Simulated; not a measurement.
**SrTiO3/NaNbO3 cubic perovskite (001) superlattice Na3Nb4Sr5Ti4O24 on SrTiO3, with like interfaces (NaNbO3 held in this type, which need not be the stable form; untilted and non-polar, as the cell's symmetry holds it, where a distortion can lie lower)**

A (001) superlattice of 4 unit cells of SrTiO3 and 4 of NaNbO3 (both in the cubic perovskite type), in-plane lattice that of SrTiO3; the first cation plane of NaNbO3 is replaced by that of SrTiO3, so both interfaces are alike; the cell holds Sr5O24Ti4Nb4Na3 (NaNbO3 held in this type, which need not be the stable form; untilted and non-polar, as the cell's symmetry holds it, where a distortion can lie lower).

These are PBE (plane waves to 420 eV, PAW) values and carry that method's errors. Scalar-relativistic, without spin–orbit coupling; the runs are not spin-polarised. Its k-point mesh 9×9×1, Fermi–Dirac width 0.05 eV.

The period is 31.90 Å and the in-plane lattice vector is 3.936 Å. The strain of bulk NaNbO3 held on this lattice, in plane and along the normal comes out as -1.00 %, then +0.36 %, the PBE gap of the superlattice by band count is none or nearly none, so that it is metallic (the Sr plane in place of a Na plane brings one extra electron per cell, which dopes the conduction bands; this is not a closed gap of the two materials) and the band offsets is not given, since the middle of a layer isn't like its bulk (the averaged potential bends, or planes rumple or pair).

```xyz
40
Lattice="3.9365 0.0000 0.0000 0.0000 3.9365 0.0000 0.0000 0.0000 31.8986" Properties=species:S:1:pos:R:3 pbc="T T T"
Sr     0.0000     0.0000     0.0502
O      1.9682     1.9682    -0.0179
Ti     1.9682     1.9682     1.9705
O      1.9682     0.0000     1.9535
O      0.0000     1.9682     1.9535
Sr     0.0000     0.0000     3.9464
O      1.9682     1.9682     3.9269
Ti     1.9682     1.9682     5.9058
O      1.9682     0.0000     5.8993
O      0.0000     1.9682     5.8993
Sr     0.0000     0.0000     7.8707
O      1.9682     1.9682     7.8707
Ti     1.9682     1.9682     9.8355
O      1.9682     0.0000     9.8420
O      0.0000     1.9682     9.8420
Sr     0.0000     0.0000    11.7949
O      1.9682     1.9682    11.8144
Ti     1.9682     1.9682    13.7708
O      1.9682     0.0000    13.7878
O      0.0000     1.9682    13.7878
Sr     0.0000     0.0000    15.6911
O      1.9682     1.9682    15.7592
Nb     1.9682     1.9682    17.8417
O      1.9682     0.0000    17.7018
O      0.0000     1.9682    17.7018
Na     0.0000     0.0000    19.9770
O      1.9682     1.9682    19.7689
Nb     1.9682     1.9682    21.8395
O      1.9682     0.0000    21.7920
O      0.0000     1.9682    21.7920
Na     0.0000     0.0000    23.8200
O      1.9682     1.9682    23.8200
Nb     1.9682     1.9682    25.8004
O      1.9682     0.0000    25.8480
O      0.0000     1.9682    25.8480
Na     0.0000     0.0000    27.6629
O      1.9682     1.9682    27.8711
Nb     1.9682     1.9682    29.7982
O      1.9682     0.0000    29.9382
O      0.0000     1.9682    29.9382
```
